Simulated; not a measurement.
A calculation on ZnSnP₂ (I-42d, No. 122, 8 atoms in the cell; start mp-4175) returned lattice constant a 5.570 Å, lattice parameter c 11.184 Å, cohesive energy 3.85 eV/atom.

Q: Which level of theory produced these numbers?
A. r²SCAN+rVV10
B. PBE
C. r²SCAN
D. LDA

A: D, LDA

The others give: PBE 5.703 Å, 11.435 Å, 3.02 eV/atom; r²SCAN+rVV10 5.631 Å, 11.286 Å, 3.33 eV/atom; r²SCAN 5.651 Å, 11.327 Å, 3.15 eV/atom.

Unless a cell is named, each level is at its own relaxed cell (LDA 21.69, PBE 23.24, r²SCAN 22.61, r²SCAN+rVV10 22.37 Å³/atom).

Caveats: the relaxation could not lower the start's symmetry, so the cell can be a saddle point above a distorted one (PBE, r²SCAN+rVV10, r²SCAN, LDA). The program's density-functional and Hartree–Fock values are scalar-relativistic unless marked +SOC, with PAW data made under PBE.

A start named mp-… is a Materials Project structure, which need not be a measured phase.
